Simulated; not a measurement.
Step 4 of a relaxation of a melt-quenched model of amorphous Ti24O48. It is a model cell: composition and starting density were chosen by hand, and all elements were melted together.

```xyz
72
Lattice="9.8328 0.0000 0.0000 0.0000 9.8328 0.0000 0.0000 0.0000 9.8328" Properties=species:S:1:pos:R:3 pbc="T T T"
Ti     5.6037     1.0566     4.2477
Ti     3.7350     3.2686     3.4068
Ti     1.8509     5.4367     4.0063
Ti     9.6542     3.4618     5.7211
Ti     7.8839     1.3615     1.4057
Ti     0.3497     8.4188     2.8928
Ti     9.1625     0.9057     7.7295
Ti     2.2029     0.1503     7.4271
Ti     6.8638     7.3621     3.4303
Ti     1.6915     7.5599     9.8940
Ti     3.6550     8.2771     4.6854
Ti     9.8284     4.9200     8.6911
Ti     0.6678     1.9967     0.4888
Ti     7.6968     7.3972     7.2729
Ti     8.2708     9.7675     5.2499
Ti     5.2415     1.5781     7.6755
Ti     6.9997     4.0773     3.3041
Ti     6.2225     4.6020     8.2685
Ti     5.7532     8.8520     0.2879
Ti     2.8968     0.1921     1.9873
Ti     8.0082     6.5197     0.7169
Ti     4.8454     5.6121     5.6660
Ti     2.7392     3.6005     6.9075
Ti     4.5293     5.8844     1.3193
O      1.0083     1.3911     8.5949
O      7.5038     7.9177     5.0803
O      2.0587     3.9272     2.9845
O      7.8791     5.1265     9.3420
O      9.0474     3.8673     7.3816
O      3.2216     9.5239     5.9964
O      2.3343     9.0546     3.4920
O      7.6623     5.5950     2.2627
O      0.7865     6.7395     3.1941
O      3.4364     6.5337     3.9388
O      5.8086     7.2501     1.6569
O      1.2616     8.9084     1.2228
O      4.6065     4.2959     7.1684
O      6.5987     9.8839     1.4204
O      1.7838     4.6733     7.9990
O      0.3104     3.7451     0.2467
O      6.1282     5.7991     4.1896
O      0.7350     5.0671     5.3533
O      5.7700     0.9731     6.0270
O      9.7406     9.3384     4.4006
O      1.4653     2.6103     5.9538
O      6.4310     2.7734     8.3451
O      5.2429     8.8333     3.9715
O      7.1165     7.6812     9.2151
O      6.5564     5.8281     6.8756
O      4.0227     9.1018     1.0072
O      3.9482     1.4081     3.2156
O      8.4014     3.7373     4.3019
O      8.5322     1.3582     9.5060
O      2.3482     1.6942     1.1150
O      8.7290     1.6395     6.0953
O      7.3331     0.7537     3.8296
O      2.8819     6.3969     0.7726
O      9.2021     6.6726     7.4603
O      4.6711     4.2902     2.2247
O      3.3763     4.3252     5.0972
O      5.4229     0.1069     8.6750
O      0.5571     9.5951     6.8969
O      2.3838     8.4864     8.5353
O      9.5850     1.1955     2.0024
O      5.2400     5.3479     9.6193
O      3.4004     1.8981     7.6446
O      0.0480     6.5814     0.1333
O      5.5925     2.9995     4.2463
O      7.1588     2.9398     1.8689
O      8.3793     7.9664     2.3164
O      7.9665     9.3209     7.2001
O      4.2280     7.1166     6.2266
```

These are PBE, scalar-relativistic without spin-orbit coupling (plane waves to 420 eV, PAW) values and carry that method's errors. Sampling: the zone centre alone; Fermi-Dirac width 0.02 eV; no spin polarisation.

Task: What forces act on the atoms?

Result: 
```
atom     Fx     Fy     Fz
----  -----  -----  -----
Ti1    0.17   0.06   0.31
Ti2   -0.03   0.33  -0.04
Ti3   -0.03  -0.12  -0.25
Ti4   -0.12   0.38  -0.05
Ti5    0.36   0.26   0.26
Ti6    0.03  -0.13  -0.15
Ti7    0.16  -0.01   0.34
Ti8    0.05  -0.07   0.18
Ti9    0.01  -0.08  -0.02
Ti10   0.01  -0.05   0.16
Ti11   0.11   0.20   0.09
Ti12   0.20  -0.24  -0.16
Ti13  -0.29  -0.10   0.07
Ti14  -0.14  -0.05  -0.17
Ti15  -0.10   0.15  -0.20
Ti16   0.13  -0.40   0.04
Ti17   0.06   0.01  -0.03
Ti18  -0.01  -0.05   0.30
Ti19   0.02   0.10   0.17
Ti20   0.06   0.00   0.33
Ti21   0.22   0.11  -0.32
Ti22   0.23  -0.02   0.19
Ti23  -0.24  -0.18  -0.07
Ti24   0.10  -0.10  -0.04
O25    0.19  -0.11  -0.19
O26    0.20   0.07   0.31
O27    0.11   0.08   0.03
O28   -0.24  -0.09   0.03
O29   -0.03   0.04   0.00
O30   -0.22   0.08   0.05
O31   -0.05  -0.26  -0.10
O32   -0.13  -0.05   0.27
O33    0.09   0.04  -0.06
O34   -0.20  -0.02  -0.19
O35   -0.20  -0.09  -0.11
O36   -0.10   0.05   0.06
O37    0.00   0.03  -0.11
O38   -0.34  -0.25  -0.36
O39   -0.03   0.01  -0.05
O40   -0.02   0.10  -0.04
O41   -0.14  -0.14   0.11
O42   -0.07  -0.08   0.04
O43   -0.01  -0.02  -0.13
O44   -0.01   0.00  -0.04
O45    0.29   0.07   0.16
O46   -0.22   0.21  -0.04
O47    0.04  -0.08  -0.14
O48   -0.08   0.17   0.16
O49    0.08   0.20   0.04
O50    0.15  -0.15  -0.22
O51   -0.17  -0.17  -0.12
O52    0.01  -0.14   0.16
O53   -0.17   0.02   0.07
O54    0.09   0.06   0.00
O55   -0.03   0.06  -0.06
O56    0.18  -0.09  -0.05
O57    0.05   0.07   0.17
O58    0.04  -0.03   0.02
O59    0.00   0.13   0.03
O60   -0.02  -0.24   0.02
O61   -0.07  -0.04  -0.05
O62    0.03  -0.29  -0.23
O63   -0.01   0.04  -0.15
O64    0.01   0.33  -0.06
O65   -0.11  -0.05  -0.23
O66    0.16   0.26   0.01
O67    0.03   0.13  -0.01
O68    0.02  -0.01  -0.07
O69    0.01  -0.04  -0.05
O70    0.02   0.13   0.06
O71   -0.09  -0.01   0.04
O72    0.05   0.05   0.09
```
(forces in eV/Å)
